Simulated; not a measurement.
A self-consistent single point of a (100) slab of Pb (cut from a parent of space group no. 225; 4 atoms in the cell) with the program.

Level of theory: PBE, PAW files (plane waves).

```
Pb
1.0
    3.46884     0.00000     0.00000
   -3.46884     3.46884     0.00000
    0.00000     0.00000    23.48430
Pb
4
Cartesian
  0.00000   0.00000  10.49480
  1.73442   1.73442   8.00000
  0.00000   0.00000  15.48430
  1.73442   1.73442  12.98950
```

Reference input (self-consistent single point, DFT, PBE, plane waves, PAW files): basis.ecutwfc = 30.9 Ry; kpoints.mp_grid.grid = 11 11 1; hamiltonian.xc = pbe; hamiltonian.pseudopotentials = {kind: paw} (the program's default PAW files); scf.occupations.method = cold; scf.occupations.width = 0.0037 Ry; efield.axis = 3; efield.dipole_correction = true. This run's input differs from it in these lines:

Input:
```diff
@@ -12,3 +12,3 @@
 basis:
-  ecutwfc: 30.9 Ry
+  ecutwfc: 54.0 Ry
 kpoints:
```

Log, with long lists cut:

```
SCF iter   1: F=—  HF=-47634.939318 eV  |F-HF|=—  |Δ(HF+E_count)|=         —  Δρ=6.40e-3  dr2=8.66e-1  ethr=1.46e-3  p=0.000 e·Å  D=7.38e-14 V/Å  ΔV_dip=-0.00 eV  dr2_dipole=8.86e-15  V_vac-E_F(+/−)=4.77/4.77 eV  ⟨swp⟩=1.0  Hψ=4290  notcnv=0
all-band conjugate gradients solve this SCF's bands
efield: sawtooth ramp at fractional position 0.9500 (placed from the atoms, in the widest stretch of the axis that holds none …
   [... lines left out ...]
SCF iter   8: F=—  HF=-47634.814375 eV  |F-HF|=—  |Δ(HF+E_count)|=   3.89e-7  S|Δr|=    0.00e0  Δρ=5.87e-6  dr2=1.33e-7  ethr=3.36e-9  p=-0.000 e·Å  D=-3.31e-9 V/Å  ΔV_dip=0.00 eV  dr2_dipole=1.85e-12  V_vac-E_F(+/−)=3.65/3.65 eV  ⟨swp⟩=3.0  Hψ=1325 [...]
SCF iter   9: F=-47634.814375 eV  HF=-47634.814375 eV  |F-HF|=1.46e-8  |Δ(HF+E_count)|=   8.59e-8  S|Δr|=    0.00e0  Δρ=9.46e-7  dr2=2.03e-8  ethr=1.79e-10  p=-0.000 e·Å  D=-1.37e-8 V/Å  ΔV_dip=0.00 eV  dr2_dipole=4.95e-13  V_vac-E_F(+/−)=3.65/3.65 [...]
SCF 1 converged in 9 iterations: F = -47634.814375 eV  dr2 = 2.03e-8
Stability not checked (fill_not_monotonic)
Free energy (F): -47634.814375 eV
Internal energy: -47634.812538 eV  (E = F + TS)
E sigma→0 (E₀):  -47634.813763 eV
Entropy (-TS):   -0.001836 eV (-0.459 meV/atom)
Fermi energy:    2.764096 eV
Dipole field:    D = 0.000001 V/Å  (p = 0.000001 e·Å, saw-weighted, corrected)
Work function:   Φ+ = 3.6483 eV   Φ− = 3.6484 eV
Levels:          The Fermi level and band energies are counted from a zero that moves with the ramp; work functions are not
--- Forces (eV/Å), atoms counted from 1 ---
  atom   1  Pb     0.00000000     0.00000000    -0.53074223
  atom   2  Pb    -0.00000000     0.00000000     0.15661929
  atom   3  Pb    -0.00000000    -0.00000000    -0.15661899
  atom   4  Pb    -0.00000000     0.00000000     0.53074173
```

The run converged in 9 iterations. Against the reference run the free energy falls by 1.0 meV/atom and the largest force stays at 0.531 eV/Å.

The starting cell comes from a database of computed structures (which also holds hypothetical and non-ambient phases and stackings), without a prior relaxation at this level. The slab is cut from that crystal, and its faces are unrelaxed. Its lattice was rescaled in the plane by a random factor within 2.5 % of one.
